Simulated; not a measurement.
Subject: the formation energy of the neutral Sb_Si + V_Si in Si (diamond, Fd-3m). Reaction: Sb (R-3m) + 62 Si (diamond) → cell A.

Cell A: a supercell of 64 sites of Si (diamond, Fd-3m) with one empty Si site amid 3 Si and the Sb; Sb on a Si site (3 Si at 2.61 Å); the closest two of these centres are 1.9 Å apart; an odd number of electrons; spin state with PBE: no moments, k-point mesh 2×2×2.
```yaml
crystal:
  lattice:
    - [10.84289, 0.00000, 0.00000]
    - [0.00000, 10.84289, 0.00000]
    - [0.00000, 0.00000, 10.84289]
  atoms:
    - { symbol: Si, position: [0.13004, 0.37371, 0.12947] }
    - { symbol: Si, position: [0.00187, 0.00172, 0.25085] }
    - { symbol: Si, position: [0.13004, 0.12947, 0.37371] }
    - { symbol: Si, position: [0.00187, 0.25085, 0.00172] }
    - { symbol: Si, position: [0.25036, 0.00136, 0.00136] }
    - { symbol: Si, position: [0.37554, 0.12719, 0.12719] }
    - { symbol: Si, position: [0.26499, 0.25975, 0.25975] }
    - { symbol: Si, position: [0.12045, 0.37171, 0.62955] }
    - { symbol: Si, position: [0.99948, 0.00113, 0.75052] }
    - { symbol: Si, position: [0.12550, 0.12517, 0.87605] }
    - { symbol: Si, position: [0.99973, 0.24908, 0.49941] }
    - { symbol: Si, position: [0.37485, 0.37515, 0.87523] }
    - { symbol: Si, position: [0.25003, 0.00118, 0.49997] }
    - { symbol: Si, position: [0.37629, 0.12947, 0.61996] }
    - { symbol: Si, position: [0.25059, 0.24908, 0.75027] }
    - { symbol: Si, position: [0.12550, 0.87605, 0.12517] }
    - { symbol: Si, position: [0.99973, 0.49941, 0.24908] }
    - { symbol: Si, position: [0.12045, 0.62955, 0.37171] }
    - { symbol: Si, position: [0.99948, 0.75052, 0.00113] }
    - { symbol: Si, position: [0.37485, 0.87523, 0.37515] }
    - { symbol: Si, position: [0.25003, 0.49997, 0.00118] }
    - { symbol: Si, position: [0.37629, 0.61996, 0.12947] }
    - { symbol: Si, position: [0.25059, 0.75027, 0.24908] }
    - { symbol: Si, position: [0.12482, 0.87647, 0.62518] }
    - { symbol: Si, position: [0.99836, 0.50180, 0.75164] }
    - { symbol: Si, position: [0.12482, 0.62518, 0.87647] }
    - { symbol: Si, position: [0.99836, 0.75164, 0.50180] }
    - { symbol: Si, position: [0.37540, 0.87592, 0.87592] }
    - { symbol: Sb, position: [0.27338, 0.47662, 0.47662] }
    - { symbol: Si, position: [0.37829, 0.62955, 0.62955] }
    - { symbol: Si, position: [0.24820, 0.75164, 0.75164] }
    - { symbol: Si, position: [0.62281, 0.37446, 0.12719] }
    - { symbol: Si, position: [0.50042, 0.99972, 0.24958] }
    - { symbol: Si, position: [0.62281, 0.12719, 0.37446] }
    - { symbol: Si, position: [0.50042, 0.24958, 0.99972] }
    - { symbol: Si, position: [0.87477, 0.37515, 0.37515] }
    - { symbol: Si, position: [0.74980, 0.00020, 0.00020] }
    - { symbol: Si, position: [0.87620, 0.12502, 0.12502] }
    - { symbol: Si, position: [0.75028, 0.24958, 0.24958] }
    - { symbol: Si, position: [0.62053, 0.37371, 0.61996] }
    - { symbol: Si, position: [0.49915, 0.00172, 0.74813] }
    - { symbol: Si, position: [0.62498, 0.12502, 0.87380] }
    - { symbol: Si, position: [0.49025, 0.25975, 0.48501] }
    - { symbol: Si, position: [0.87408, 0.37460, 0.87592] }
    - { symbol: Si, position: [0.74864, 0.00136, 0.49964] }
    - { symbol: Si, position: [0.87395, 0.12517, 0.62450] }
    - { symbol: Si, position: [0.74828, 0.25085, 0.74813] }
    - { symbol: Si, position: [0.62498, 0.87380, 0.12502] }
    - { symbol: Si, position: [0.49025, 0.48501, 0.25975] }
    - { symbol: Si, position: [0.62053, 0.61996, 0.37371] }
    - { symbol: Si, position: [0.49915, 0.74813, 0.00172] }
    - { symbol: Si, position: [0.87408, 0.87592, 0.37460] }
    - { symbol: Si, position: [0.74864, 0.49964, 0.00136] }
    - { symbol: Si, position: [0.87395, 0.62450, 0.12517] }
    - { symbol: Si, position: [0.74828, 0.74813, 0.25085] }
    - { symbol: Si, position: [0.62483, 0.87605, 0.62450] }
    - { symbol: Si, position: [0.50092, 0.49941, 0.75027] }
    - { symbol: Si, position: [0.62483, 0.62450, 0.87605] }
    - { symbol: Si, position: [0.50092, 0.75027, 0.49941] }
    - { symbol: Si, position: [0.87485, 0.87515, 0.87515] }
    - { symbol: Si, position: [0.74882, 0.49997, 0.49997] }
    - { symbol: Si, position: [0.87353, 0.62518, 0.62518] }
    - { symbol: Si, position: [0.74887, 0.75052, 0.75052] }
```

Reference: Sb (R-3m), 2 atoms in the cell, k-point mesh 10×10×10 on the run's own vectors. Conventional cell: a = 4.324 Å, b = 4.324 Å, c = 11.050 Å, α = 90.00°, β = 90.00°, γ = 120.00°.

Reference: Si (diamond, Fd-3m), 64 atoms in the cell, the relaxed perfect crystal repeated, atoms not moved again, k-point mesh 2×2×2 on the run's own vectors.

Plane-wave PAW calculations with the program, its default PAW set, cutoff 420 eV, 500 eV for r2SCAN. The structures are at rest with PBE+D3(BJ), within the held lattices; other levels are single points on them. Neutral cells; Fermi-Dirac smearing of at most 0.05 eV in the solids, energies taken to zero width. The lattices are those relaxed with PBE+D3(BJ), so at other levels the solids can be strained, which adds to the spread. Larger cells are relaxed from a start prepared with the learned potential CHGNet till forces fall under 0.03 eV/Å, which some starts already meet. A dispersion term (D3(BJ), or D4 for r2SCAN) was computed beside these levels and is taken off wherever the name lacks it. The PAW files were made for PBE and serve at the other functionals too. Space groups of crystals are read within 0.01 Å. Static lattices, no vibrational contributions. The structures are the rest points that the relaxations reached, not proven lowest. The runs are scalar-relativistic, without spin-orbit coupling. Values are for these cell sizes. The state moves with the level: A has a net moment of 0.5 μB with r2SCAN and 0.0 μB with PBE. Mesh and cell size may move defect energies by 0.1 eV or more. Cell A has symmetry R3m within 0.02 Å and got no random move, so less symmetric positions, which may lie lower, weren't tried.

Problem. Give the value at the level PBE.

Solution. 2.93 eV, for Sb (R-3m) + 62 Si (diamond) → cell A.

Problem. List the value at the remaining levels and say how far they part.

Solution. 
```json
[
 {"Method": "r2SCAN", "value (eV)": "3.39", "less PBE": "0.46"}
]
```

The levels shown span 0.46 eV, from PBE (2.93) to r2SCAN (3.39).
